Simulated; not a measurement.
Starting structure for the (100) surface of rutile GeO2 in its 1x1 cell (cut with top plane O, bottom plane O), outermost plane spacing 0.87 Å in the ideal cut.

```yaml
crystal:
  lattice:
    - [2.90504, 0.00000, 0.00000]
    - [0.00000, 4.48742, 0.00000]
    - [0.00000, 0.00000, 27.00000]
  atoms:
    - { symbol: O, position: [0.00000, 0.69286, 0.30175] }
    - { symbol: Ge, position: [0.50000, 0.50000, 0.33380] }
    - { symbol: O, position: [0.00000, 0.30714, 0.36585] }
    - { symbol: O, position: [0.50000, 0.80714, 0.38485] }
    - { symbol: Ge, position: [0.00000, 0.00000, 0.41690] }
    - { symbol: O, position: [0.50000, 0.19286, 0.44895] }
    - { symbol: O, position: [0.00000, 0.69286, 0.46795] }
    - { symbol: Ge, position: [0.50000, 0.50000, 0.50000] }
    - { symbol: O, position: [0.00000, 0.30714, 0.53205] }
    - { symbol: O, position: [0.50000, 0.80714, 0.55105] }
    - { symbol: Ge, position: [0.00000, 0.00000, 0.58310] }
    - { symbol: O, position: [0.50000, 0.19286, 0.61515] }
    - { symbol: O, position: [0.00000, 0.69286, 0.63415] }
    - { symbol: Ge, position: [0.50000, 0.50000, 0.66620] }
    - { symbol: O, position: [0.00000, 0.30714, 0.69825] }
```

Computed with PBE (plane waves to 420 eV, PAW).

Set-up: 15 atoms, Ge5O10, 10.7 Å thick at the start; mesh 9x6x1; 0.025 eV smearing; dipole correction on; all atoms relaxed; symmetry of the start imposed; no spin, no spin-orbit, no U.

Problem. Which atoms move most when this structure relaxes, how far, and what energy is gained?

Solution. the energy falls by 0.90 eV. Moves over a fifth of the largest (Å, atoms counted from 1):

```
atom    Δx     Δy     Δz
----  ----  -----  -----
O1    0.00  -0.25  -0.12
O15   0.00   0.25   0.12
O3    0.00  -0.15  -0.08
O13   0.00   0.15   0.08
Ge2   0.00   0.08   0.01
O4    0.00  -0.07   0.04
O12   0.00   0.07  -0.04
Ge14  0.00  -0.08  -0.01
```

Path of the relaxation:

```tsv
step	E − E_final (eV)	largest force component (eV/Å)
1	0.900	3.251
2	0.273	1.808
3	0.048	0.519
4	0.028	0.618
5	0.003	0.067
6	0.001	0.053
7	0.000	0.016
```
